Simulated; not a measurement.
The reference is Rh (space group P6_3/mmc, No. 194; a = 2.677 Å, c = 8.730 Å; a cell from a computed database, its experimental status unchecked; relaxed with 0.1 eV smearing). Axes: x lies along a and z along c of the hexagonal cell.

Level of theory: PBEsol (PAW, spin-orbit coupling left out).

Base values:

The shortest interatomic distance is 2.674 Å.

One thing is altered: biaxial strain −2.67 %, plane normal [001], relaxed out of plane (Cartesian); in-plane vectors clamped, the third vector and the atoms free.

Task: Estimate the effect on the out-of-plane strain.

Result: The out-of-plane strain is +1.71 %.

Stability against distortions was not tested. All final runs are without spin polarisation. This is not the structure that Rh has at room temperature and ambient pressure.
